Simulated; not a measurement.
```
CELL_PARAMETERS angstrom
      2.56680     0.00000     0.00000
     -1.28340     2.22291     0.00000
      0.00000     0.00000    20.96890
ATOMIC_POSITIONS crystal
  Cu 0.00000 0.00000 0.00010
  Cu 0.33333 0.66667 0.10026
  Cu 0.66667 0.33333 0.20014
  Cu 0.00000 0.00000 0.30007
  Cu 0.33333 0.66667 0.40000
  Cu 0.66667 0.33333 0.49993
  Cu 0.00000 0.00000 0.59986
  Cu 0.33333 0.66667 0.69974
  Cu 0.66667 0.33333 0.79990
  Cu 0.33333 0.66667 0.90000
```

Computed with PBE (plane waves to 420 eV, PAW). Scalar-relativistic, without spin–orbit coupling. Its k-point mesh 27×27×5, Fermi–Dirac width 0.1 eV.

This stack holds a planar fault. Which, and at what energy?

1 × extrinsic fault in 3C of Cu, layers hccccccchc; about 45 mJ/m² each.
